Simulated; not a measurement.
Starting structure for a constructed model of the (100) surface of rock-salt TaC, a layer of Pt, one atom over each Ta (bottom of the slab: a bare face, its two planes held).

```xyz
13
Lattice="3.1647 0.0000 0.0000 0.0000 3.1647 0.0000 0.0000 0.0000 30.5000" Properties=species:S:1:pos:R:3 pbc="T T T"
C      0.0000     0.0000     8.0655
Ta     1.5824     1.5824     8.0655
C      1.5824     1.5824    10.3033
Ta     0.0000     0.0000    10.3033
C      0.0000     0.0000    12.5411
Ta     1.5824     1.5824    12.5411
C      1.5824     1.5824    14.7789
Ta     0.0000     0.0000    14.7789
C      0.0000     0.0000    17.0167
Ta     1.5824     1.5824    17.0167
C      1.5824     1.5824    19.2545
Ta     0.0000     0.0000    19.2545
Pt     0.0000     0.0000    22.4345
```

Computed with PBE (plane waves to 420 eV, PAW).

Slab: 13 atoms, 14.4 Å thick at the start; k 12x12x1, smearing 0.1 eV, dipole-corrected; 4 atoms held, the rest relaxed; start symmetry kept, larger cells not searched; no spin, no spin-orbit, no U. Held atoms (counted from 1): 1, 2, 3, 4.

Question: Which atoms move most when this structure relaxes, how far, and what energy is gained?

Answer: the energy falls by 0.88 eV. In PBE it lies 0.69 eV a 1x1 cell over the lowest computed structure of the same composition (a layer of Pt, one atom over each C). Moves over a fifth of the largest (Å, atoms counted from 1):

| atom | Δx | Δy | Δz |
|---|---|---|---|
| Pt13 | 0.00 | 0.00 | -0.59 |
| Ta12 | 0.00 | 0.00 | 0.12 |

Path of the relaxation:

```
step  E − E_final (eV)  largest force component (eV/Å)
----  ----------------  ------------------------------
1                0.880                           1.447
2                0.497                           1.544
3                0.166                           1.165
4                0.040                           0.638
5                0.013                           0.456
6                0.000                           0.062
7                0.000                           0.028
8                0.000                           0.011
```
